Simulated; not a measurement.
## LiTaO3, response to strain

Consider LiTaO3 (space group P4/mbm, No. 127; a perovskite-type cell from a computed database, not the known rhombohedral ferroelectric phase, R3c; relaxed with its symmetry kept, its dynamic stability untested).

```xyz
10
Lattice="5.3692 0.0000 0.0000 0.0000 5.3692 0.0000 0.0000 0.0000 3.9149" Properties=species:S:1:pos:R:3 pbc="T T T"
Li     0.0000     2.6846     1.9574
Li     2.6846     0.0000     1.9574
Ta     2.6846     2.6846     0.0000
Ta     0.0000     0.0000     0.0000
O      2.6846     2.6846     1.9574
O      0.0000     0.0000     1.9574
O      0.9520     3.6366     0.0000
O      4.4173     1.7326     0.0000
O      1.7326     0.9520     0.0000
O      3.6366     4.4173     0.0000
```

Cartesian axes are those of the cell as printed.

Strains are applied to the cell and any free atomic positions relax; under biaxial strain the out-of-plane vector relaxes too; under stress the whole cell relaxes.

Calculations: PBEsol (PAW, no spin-orbit coupling).

| case | smallest direct gap | space group | band gap | shortest interatomic distance |
|---|---|---|---|---|
| base | 2.72 eV | P4/mbm (No. 127) | 2.41 eV | 1.957 Å |
| biaxial strain +0.37 %, plane normal [001], relaxed out of plane | 2.74 eV | P4/mbm (No. 127) | 2.40 eV | 1.956 Å |
| isotropic strain −0.35 % | 2.70 eV | P4/mbm (No. 127) | 2.43 eV | 1.951 Å |
| uniaxial stress, 2 GPa tension along x | (withheld) | Pbam (No. 55) | (withheld) | 1.956 Å |

Question: Some entries are withheld; estimate them.

Answer: 
- uniaxial stress, 2 GPa tension along x, smallest direct gap: 2.67 eV
- uniaxial stress, 2 GPa tension along x, band gap: 2.38 eV

Spin-orbit coupling, missing from the scalar runs, can matter with Ta. Stability under load was not tested beyond the relaxation.
